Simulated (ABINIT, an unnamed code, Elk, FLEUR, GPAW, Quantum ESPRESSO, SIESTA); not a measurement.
**Code comparison for AlN (F-43m, 2 atoms in the cell)**

Self-consistent single point.

```
AlN
1.0
    0.00000     2.19382     2.19382
    2.19382     0.00000     2.19382
    2.19382     2.19382     0.00000
Al N
1 1
Direct
  0.00000   0.00000   0.00000
  0.75000   0.75000   0.75000
```

Shared settings, as the unnamed code writes them: kpoints.mp_grid.grid = 4 4 4; scf.occupations.method = fermi_dirac; scf.occupations.width = 0.0037 Ry. Potentials and cutoffs stand in the table.

```
code                                                                                                                                model  gap on the mesh (eV)           cutoff
----------------  -----------------------------------------------------------------------------------------------------------------------  --------------------  ---------------
ABINIT                                                                                                        PBE, PAW (JTH v2.0 PBE PAW)                 3.267            26 Ha
unnamed                                                                                                            PBE, default PAW files                 3.292          30.9 Ry
Quantum ESPRESSO                                                          PBE, PseudoDojo standard norm-conserving (PBE) pseudopotentials                 3.291            85 Ry
SIESTA            GGA PBE, numerical atomic orbitals DZP, PseudoDojo PBE standard norm-conserving potentials (rewritten from UPF to PSML)                 3.266      grid 350 Ry
GPAW                                                                                         PBE, GPAW PAW datasets PBE (gpaw-data 1.0.1)                 3.275           950 eV
FLEUR                                                                        PBE, all-electron FLAPW (FLEUR), scalar-relativistic valence                 3.302  Kmax 4.5 1/bohr
Elk                                                          PBE, all-electron FP-LAPW, Elk's shipped species files, default APW+lo basis                 3.252         rgkmax 7
```

Gaps are read on the mesh.

The spread over the programs that give each value: gap on the mesh within 0.050 eV.

SIESTA uses small atom-centred bases, whose incompleteness enters pressures, forces and empty levels differently from a plane-wave cutoff. FLEUR and Elk treat all electrons, but the usual bases taken here (sphere radii, linearisation, local orbitals, empty states) were not tested for convergence, so the values are no reference for the others.

On the base mesh (9 9 9) the same programs gave: the unnamed code pressure 1.60 GPa (at fixed plane waves; 2.09 GPa with the Pulay correction), gap on the mesh 3.500 eV; Quantum ESPRESSO pressure 1.73 GPa, gap on the mesh 3.498 eV; ABINIT pressure 2.49 GPa, gap on the mesh 3.475 eV; GPAW gap on the mesh 3.483 eV; Elk gap on the mesh 3.461 eV; FLEUR gap on the mesh 3.509 eV; SIESTA pressure 3.70 GPa, gap on the mesh 3.483 eV.

The denser mesh gives the larger gap because of which k-points it holds. Zinc-blende AlN has an indirect gap from Γ to X. The 4 4 4 mesh contains X, while the odd 9 9 9 mesh misses it and so reads the gap too large.

The starting cell comes from a database of computed structures (which also holds hypothetical and non-ambient phases and stackings), without a prior relaxation at this level. Its lattice was rescaled by a random factor within 2.5 % of one.

Left out of this page: CP2K (on another mesh).

Keys are those of the unnamed code.
